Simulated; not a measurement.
Starting geometry of a relaxation of a model of amorphous In12Ga12Zn12O49, as an ab initio quench left it, thermal displacements included (the thermostat lags, so the frame can be far hotter than the set 300 K). It is a model cell: composition and starting density were chosen by hand, and all elements were melted together. With every O counted as O²⁻, formal charges would leave 2 holes over; a peroxide-like O-O pair in the cell takes them up.

```xyz
85
Lattice="10.4053 0.0000 0.0000 0.0000 10.4053 0.0000 0.0000 0.0000 10.4053" Properties=species:S:1:pos:R:3 pbc="T T T"
In     7.4568     1.3123     6.2298
In     3.1297     1.7960     2.0109
In     0.1003     1.7212     0.3271
In     0.1866     4.7527     9.3852
In     1.6977     9.1099     1.6698
In     1.6254     7.8258     7.9024
In     3.9341     3.6637     4.1517
In     9.1568     4.5657     2.0515
In     9.2760     7.9595     0.1734
In     5.0513     9.7743     7.3141
In     6.7259     4.1747     7.3290
In     6.3421     5.7436     3.7360
Ga     2.7299     7.4310     4.7168
Ga     0.9481     3.0736     3.9315
Ga     9.8798    10.2266     8.4969
Ga     6.3612     9.5687     1.0523
Ga     9.5780     4.2045     6.0758
Ga     6.7576     6.3188     9.7779
Ga     5.0836     6.8971     6.9278
Ga     2.0384     4.8123     6.8179
Ga     4.0503     8.1761     9.8417
Ga     7.4328     2.8950     0.2290
Ga     4.2008     2.2993     7.0294
Ga     9.3585     6.6191     4.5434
Zn     8.0557     8.8558     3.1739
Zn     2.2515     5.4580     2.1738
Zn     4.9958     4.5904     0.8006
Zn     9.4055    10.1467     5.2198
Zn     8.3614     7.5932     7.0000
Zn     1.9550     0.2712     4.8795
Zn     6.5733     2.3881     3.3624
Zn     1.9902     0.9523     8.8884
Zn     2.9864     3.9594     9.3259
Zn     9.8599     1.0761     3.3515
Zn     4.9469     1.1319    10.1941
Zn     4.8577    10.2985     4.0613
O      8.3207     3.0393     6.7362
O      2.0402     0.7583     0.5804
O      8.6401     5.8367     6.1585
O      4.7807     9.5674     0.2030
O      0.3415     7.9686     4.5374
O      1.2382    10.0931     7.7293
O      1.7691     4.5166     4.8648
O      7.2938     8.1590     0.0805
O      6.4998     4.3020     9.8158
O      9.7373     8.1727     8.4049
O      7.9933     0.9071     4.3226
O      8.6976     6.0806     9.8932
O      5.8437     2.3444     7.6142
O      3.4436     3.8635     7.4994
O      6.8470     1.1135     0.5698
O      0.4263     5.5280     1.0325
O      3.8733     8.2380     8.0327
O      9.6787    10.2605    10.3028
O      0.4069     4.0122     7.2431
O      6.3737     8.2927     7.5212
O      6.0257     5.8526     7.9004
O      9.2263     3.2118    10.0814
O      0.2885     1.6161     4.9702
O      4.1760     2.8752     0.3448
O      4.5944     5.0426     2.5685
O      3.2020     1.9700     5.4684
O      5.6354     0.5887     5.6551
O      4.9504     1.5771     2.9935
O      8.2433     6.4768     3.0366
O      1.4818     2.7439     9.5460
O      9.9085     4.5870     4.2286
O      8.3748     8.3300     5.0336
O      9.9805     8.5491     2.1034
O      1.8472     6.7133     6.1593
O      6.0686     9.2723     2.8270
O      5.9558     3.9086     4.8162
O      3.3250     9.2093     4.8549
O     10.2882     2.6164     2.3789
O      8.5672     0.0513     7.1707
O      7.4222     3.6192     2.0722
O      4.8376     6.5124    10.2256
O      0.4640     8.8741     5.5228
O      2.2117     8.0279    10.2279
O      4.5341     6.5119     5.1372
O      2.2797     3.5975     2.5892
O      1.9380     5.7518     8.6857
O      2.5251     7.2696     2.8304
O      1.5255     0.2833     3.0320
O      3.8863     0.9787     8.3799
```

All values below come from PBE, scalar-relativistic without spin-orbit coupling (plane waves to 420 eV, PAW). Sampling: the zone centre alone; Fermi-Dirac width 0.02 eV; no spin polarisation. The cell may change its shape at fixed volume.

Neighbours within In-In 3.12 Å, In-Ga 2.90 Å, In-Zn 2.90 Å, In-O 2.62 Å, Ga-Ga 2.68 Å, Ga-Zn 2.68 Å, Ga-O 2.44 Å, Zn-Zn 2.68 Å, Zn-O 2.44 Å, O-O 1.58 Å count as bonded. Two cations that share two anions don't count as bonded, nor two that share one unless they lie closer than In-In 3.04 Å, In-Ga 2.82 Å, In-Zn 2.82 Å, Ga-Ga 2.61 Å, Ga-Zn 2.61 Å, Zn-Zn 2.61 Å.

Q: What does the relaxation do?

A: The energy falls by 152 meV/atom in 27 steps, and the largest force component goes from 2.97 to 0.019 eV/Å. Self-consistency was reached. Stress components of up to 3.0 GPa stay. Mean coordination at one set of cut-offs (metal atoms count anions alone where O, N, F or Cl are present): In 5.00 to 5.25, Ga 4.33 to 4.42, Zn 4.17 to 4.25, O 3.35 to 3.45. A later run seeded with moments lost them.

Q: Which 6 atoms move most, and how (Å, apart from the cell's own change and a common shift)?

A: 
```json
[
 {"atom": "In5", "dx": "-0.37", "dy": "-1.28", "dz": "0.53"},
 {"atom": "Zn34", "dx": "0.79", "dy": "-0.65", "dz": "-0.51"},
 {"atom": "In2", "dx": "-0.22", "dy": "-0.92", "dz": "-0.54"},
 {"atom": "O71", "dx": "0.42", "dy": "0.96", "dz": "-0.22"},
 {"atom": "Zn35", "dx": "-0.02", "dy": "0.75", "dz": "-0.72"},
 {"atom": "Zn29", "dx": "-0.51", "dy": "0.78", "dz": "-0.34"}
]
```
